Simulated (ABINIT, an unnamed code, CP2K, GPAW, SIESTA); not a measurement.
## TlBr (Pm-3m, 2 atoms in the cell) computed with different codes at matched settings

Band-structure calculation.

```
TlBr
1.0
    3.99000     0.00000     0.00000
    0.00000     3.99000     0.00000
    0.00000     0.00000     3.99000
Tl Br
1 1
Direct
  0.00000   0.00000   0.00000
  0.50000   0.50000   0.50000
```

Shared settings, as the unnamed code writes them: kpoints.mp_grid.grid = 8 8 8; scf.occupations.method = fermi_dirac; scf.occupations.width = 0.02 eV. Potentials and cutoffs stand in the table.

```csv
code,model,gap along the path (eV),smallest direct gap (eV),cutoff
SIESTA,"GGA PBE, numerical atomic orbitals DZP, PseudoDojo PBE standard norm-conserving potentials (rewritten from UPF to PSML)",1.94,1.94,grid 350 Ry
CP2K,"PBE, GPW, DZVP-MOLOPT-PBE-GTH basis, GTH-PBE potentials (POTENTIAL_UZH)",1.83,1.83,grid 500 Ry
unnamed code,"PBE, default PAW files",1.88,1.88,default
GPAW,"PBE, GPAW PAW datasets PBE (gpaw-data 1.0.1)",1.83,1.83,600 eV
ABINIT,"PBE, norm-conserving pseudopotentials (PseudoDojo nc-sr-05 PBE standard)",1.88,1.88,30 Ha
```

On the unnamed code's run: spin-orbit coupling is off.

The spread over the programs that give each value: gap along the path within 0.11 eV; smallest direct gap within 0.11 eV.

SIESTA and CP2K use small atom-centred bases, whose incompleteness enters pressures, forces and empty levels differently from a plane-wave cutoff.

The starting cell has typed, rounded lattice constants, without a prior relaxation at this level.

Left out of this page: Quantum ESPRESSO and Elk (not drawn, or without a comparable value).

Keys are those of the unnamed code.
